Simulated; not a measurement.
GaP: energy against volume

GaP (zinc blende, F-43m, 19.589 Å³/atom and stress up to 0.01 GPa in the relaxed cell, cube axes along x, y and z) under an equal strain ε along all three axes. LDA in a plane-wave DFT program (PAW, default set), 420 eV, 11×11×11 Γ-centred mesh, Fermi-Dirac smearing 0.05 eV; ions are relaxed, or left where forces stay under 0.02 eV/Å, within the symmetry of each cell.

Here V stands for volume and E for E less E0.

| volume (Å³/atom) | E less E0 (meV/atom) | pressure (GPa) |
|---|---|---|
| 17.8784 | ? | ? |
| 18.4371 | 21.18 | 6.23 |
| 18.7207 | 11.70 | 4.51 |
| 19.0073 | 5.10 | 2.89 |
| 19.2967 | 1.24 | 1.39 |
| 19.5891 | 0.00 | -0.01 |
| 19.8844 | 1.23 | -1.31 |
| 20.1826 | 4.82 | -2.52 |
| 20.4839 | 10.62 | -3.64 |
| 20.7881 | 18.55 | -4.69 |

The 9 complete rows are fitted with the third-order Birch-Murnaghan form, a cubic in V^(-2/3), E against V. With u = V^(-2/3) - 0.138, the rows have u = 0.005286, 0.003836, 0.002406, 0.000999, -0.000388, -0.001754, -0.003099, -0.004425, -0.005731. Least squares gives E = 0.095 + 496.6·u + 654878·u² + 1106728·u³. Residuals (row less fit): -0.002, 0.001, 0.004, -0.006, -0.001, -0.003, 0.008, -0.005, 0.000; standard error 0.005 (degrees of freedom: 5). Its minimum lies at u = -0.000380, so V0 = (0.137620)^(-3/2) = 19.59. There d²E/du² = 1307000 and d³E/du³ = 6640000, so B0 = (4/9) × 19.59^(-7/3) × 1307000 × 0.160218 = 90.0 GPa (the last factor turns the table's units into GPa), and B0' = 4 + (2/3) × 0.137620 × (6640000)/1307000 = 4.5. B0' rests on the cubic coefficient alone and has a standard error well below 0.1 from these residuals.

### Question
Estimate the missing E (V = 17.8784); what did the run itself give?

### Answer
u = 0.008256, so E = 0.095 + 496.6 × 0.008256 + 654878 × 0.008256² + 1106728 × 0.008256³ = 49.455 meV/atom. The calculation gives 49.41 meV/atom, 0.045 meV/atom below the prediction (0.1 % of the range of E in the table). The row lies outside the fitted rows, so this is an extrapolation. The scatter of the fitted rows lies at the last printed digit.

Other structures, which can take over under pressure, weren't tried. The same form fitted to the pressure column gives B0' = 4.5; series where the two differ by over 0.4 aren't shown. Rows are the converged runs of the series near zero and its far end, less any whose ions stayed unrelaxed beside relaxed ones; series whose fitted rows scatter by over a few per cent of the range, as at a crossing or softening among them, aren't shown in this form.
